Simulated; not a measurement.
Consider the energy of configuration A over configuration B. The value is E(A) − E(B).

Cell A: a stack of composition Al36In12As12 built on Al (fcc, Fm-3m) (111), with 35 atoms on that crystal's sites, 60 atoms, hexagonal cell of 8.57 Å (63.6 Å²), symmetry P1 within 0.02 Å, 18.9 Å thick under 14 Å of vacuum, in-plane vectors held at the crystal's, which may strain the added film; planes from bottom to top: In | In3As4 | In4 | As4 | AlIn3 | As4 | Al8In | Al9 × 3, its two faces unlike (dipole correction applied); spin state with PBE: run without spin, k-point mesh 5×5×1.
```
CELL_PARAMETERS angstrom
      8.57134     0.00000     0.00000
     -4.28567     7.42300     0.00000
      0.00000     0.00000    33.14052
ATOMIC_POSITIONS crystal
  As 0.40426 0.09502 0.25408
  As 0.21678 0.28185 0.36763
  As 0.06333 0.45056 0.47105
  In 0.06022 0.43712 0.24809
  In 0.38833 0.12037 0.33723
  Al 0.21562 0.28060 0.44472
  As 0.40456 0.65479 0.25390
  As 0.21368 0.77985 0.35907
  As 0.06277 0.95798 0.47114
  In 0.06013 0.96957 0.24797
  In 0.38887 0.61470 0.33706
  In 0.21893 0.78228 0.43891
  As 0.84179 0.09418 0.25682
  As 0.71701 0.28635 0.36726
  As 0.51850 0.43386 0.47991
  In 0.52753 0.43636 0.24443
  In 0.87870 0.11302 0.34016
  In 0.71367 0.28849 0.44978
  As 0.88180 0.61399 0.25084
  As 0.71752 0.77791 0.36692
  As 0.54203 0.94391 0.47399
  In 0.55560 0.95129 0.19517
  In 0.87565 0.61106 0.33439
  In 0.71371 0.77214 0.44910
  Al 0.45121 0.55887 0.55363
  Al 0.33397 0.33488 0.62518
  Al 0.55446 0.44478 0.69543
  Al 0.44480 0.55726 0.76574
  Al 0.44626 0.89050 0.54831
  Al 0.33205 0.66738 0.62451
  Al 0.55545 0.77814 0.69501
  Al 0.44446 0.88965 0.76489
  Al 0.44993 0.22500 0.55510
  Al 0.33172 0.99876 0.62481
  Al 0.55546 0.11206 0.69505
  Al 0.44496 0.22277 0.76567
  Al 0.78378 0.55897 0.55778
  Al 0.66719 0.33471 0.62741
  Al 0.89099 0.44582 0.69497
  Al 0.77969 0.55735 0.76456
  Al 0.77049 0.88045 0.55828
  Al 0.66660 0.66683 0.62716
  Al 0.89076 0.78001 0.69490
  Al 0.77825 0.88930 0.76507
  Al 0.77051 0.22505 0.55830
  Al 0.66379 0.99900 0.62540
  Al 0.89130 0.11299 0.69483
  Al 0.77854 0.22412 0.76501
  Al 0.11020 0.56115 0.54674
  Al 0.00476 0.33728 0.62477
  Al 0.22433 0.44562 0.69533
  Al 0.11373 0.55829 0.76549
  Al 0.10956 0.88507 0.54680
  Al 0.00545 0.67019 0.62593
  Al 0.22416 0.77934 0.69457
  Al 0.11366 0.89025 0.76537
  In 0.10385 0.22010 0.54469
  Al 0.00483 0.00223 0.62451
  Al 0.22426 0.11375 0.69529
  Al 0.11389 0.22459 0.76615
```

Cell B: a stack of composition Al36In12As12 built on Al (fcc, Fm-3m) (111), with 36 atoms on that crystal's sites, 60 atoms, hexagonal cell of 8.57 Å (63.6 Å²), symmetry Cm within 0.02 Å, 18.4 Å thick under 15 Å of vacuum, in-plane vectors held at the crystal's, which may strain the added film; planes from bottom to top: In2 | In2As4 | In4 | As4 | In4 | As4 | Al9 × 4, its two faces unlike (dipole correction applied); spin state with PBE: run without spin, k-point mesh 5×5×1.
```yaml
crystal:
  lattice:
    - [8.57134, 0.00000, 0.00000]
    - [-4.28567, 7.42300, 0.00000]
    - [0.00000, 0.00000, 33.14052]
  atoms:
    - { symbol: As, position: [0.39326, 0.10995, 0.25325] }
    - { symbol: As, position: [0.21899, 0.28691, 0.36588] }
    - { symbol: As, position: [0.05626, 0.45986, 0.47534] }
    - { symbol: In, position: [0.05237, 0.43536, 0.20936] }
    - { symbol: In, position: [0.38610, 0.12223, 0.33488] }
    - { symbol: In, position: [0.22376, 0.28739, 0.44649] }
    - { symbol: As, position: [0.36528, 0.63472, 0.25386] }
    - { symbol: As, position: [0.21367, 0.78633, 0.36153] }
    - { symbol: As, position: [0.05011, 0.94989, 0.47765] }
    - { symbol: In, position: [0.03983, 0.96017, 0.24982] }
    - { symbol: In, position: [0.38134, 0.61866, 0.33461] }
    - { symbol: In, position: [0.21251, 0.78749, 0.44095] }
    - { symbol: As, position: [0.86669, 0.13331, 0.25782] }
    - { symbol: As, position: [0.71360, 0.28640, 0.36724] }
    - { symbol: As, position: [0.54980, 0.45020, 0.48678] }
    - { symbol: In, position: [0.53831, 0.46169, 0.24771] }
    - { symbol: In, position: [0.88084, 0.11916, 0.33855] }
    - { symbol: In, position: [0.71466, 0.28534, 0.44823] }
    - { symbol: As, position: [0.89005, 0.60674, 0.25325] }
    - { symbol: As, position: [0.71309, 0.78101, 0.36588] }
    - { symbol: As, position: [0.54014, 0.94374, 0.47534] }
    - { symbol: In, position: [0.56464, 0.94763, 0.20936] }
    - { symbol: In, position: [0.87777, 0.61390, 0.33488] }
    - { symbol: In, position: [0.71261, 0.77624, 0.44649] }
    - { symbol: Al, position: [0.44401, 0.55599, 0.55435] }
    - { symbol: Al, position: [0.33480, 0.33215, 0.62535] }
    - { symbol: Al, position: [0.55699, 0.44301, 0.69454] }
    - { symbol: Al, position: [0.44575, 0.55425, 0.76531] }
    - { symbol: Al, position: [0.44754, 0.88897, 0.54906] }
    - { symbol: Al, position: [0.33358, 0.66642, 0.62533] }
    - { symbol: Al, position: [0.55734, 0.77563, 0.69481] }
    - { symbol: Al, position: [0.44521, 0.88665, 0.76531] }
    - { symbol: Al, position: [0.44483, 0.21883, 0.55507] }
    - { symbol: Al, position: [0.33385, 0.99621, 0.62549] }
    - { symbol: Al, position: [0.55710, 0.10995, 0.69479] }
    - { symbol: Al, position: [0.44576, 0.21997, 0.76522] }
    - { symbol: Al, position: [0.78117, 0.55517, 0.55507] }
    - { symbol: Al, position: [0.66774, 0.33226, 0.62577] }
    - { symbol: Al, position: [0.89005, 0.44290, 0.69479] }
    - { symbol: Al, position: [0.78003, 0.55424, 0.76522] }
    - { symbol: Al, position: [0.77945, 0.88753, 0.55591] }
    - { symbol: Al, position: [0.66785, 0.66520, 0.62535] }
    - { symbol: Al, position: [0.89009, 0.77608, 0.69480] }
    - { symbol: Al, position: [0.77885, 0.88613, 0.76536] }
    - { symbol: Al, position: [0.77891, 0.22109, 0.55646] }
    - { symbol: Al, position: [0.66534, 0.99670, 0.62462] }
    - { symbol: Al, position: [0.89065, 0.10935, 0.69442] }
    - { symbol: Al, position: [0.77902, 0.22098, 0.76518] }
    - { symbol: Al, position: [0.11103, 0.55246, 0.54906] }
    - { symbol: Al, position: [0.00330, 0.33466, 0.62462] }
    - { symbol: Al, position: [0.22437, 0.44266, 0.69481] }
    - { symbol: Al, position: [0.11335, 0.55479, 0.76531] }
    - { symbol: Al, position: [0.11244, 0.88756, 0.55000] }
    - { symbol: Al, position: [0.00379, 0.66615, 0.62549] }
    - { symbol: Al, position: [0.22371, 0.77629, 0.69477] }
    - { symbol: Al, position: [0.11340, 0.88660, 0.76545] }
    - { symbol: Al, position: [0.11247, 0.22055, 0.55591] }
    - { symbol: Al, position: [0.00303, 0.99697, 0.62397] }
    - { symbol: Al, position: [0.22392, 0.10991, 0.69480] }
    - { symbol: Al, position: [0.11387, 0.22115, 0.76536] }
```

Plane-wave PAW calculations with the program, its PAW set soft_1, cutoff 420 eV, 500 eV for r2SCAN. The structures are at rest with PBE, within the held lattices; other levels are single points on them. Neutral cells; Fermi-Dirac smearing of at most 0.10 eV in the solids, energies taken to zero width. The lattices are those relaxed with PBE or held as stated, so at other levels the solids can be strained, which adds to the spread. Larger cells are relaxed from a start prepared with the learned potential CHGNet, on a coarser mesh till forces fall under 0.03 eV/Å, which some starts already meet. A dispersion term (D3(BJ), or D4 for r2SCAN) was computed beside these levels and is taken off wherever the name lacks it. Space groups of crystals are read within 0.01 Å. Nuclei at rest; no vibrational terms. Cells are local rest points, mostly with their start's symmetry. The runs are scalar-relativistic, without spin-orbit coupling. No correction for cell size. Cell B has symmetry Cm within 0.02 Å and got no random move, so less symmetric positions, which may lie lower, weren't tried.

Question: What value does r2SCAN give?

Answer: -0.22 eV for A less B, so A lies lower.

Question: What do the other levels give, and how wide is the spread?

Answer: 
```csv
Level,value (eV),less r2SCAN
PBE,-0.23,-0.01
```

The levels shown span only 0.01 eV, too little to tell them apart.
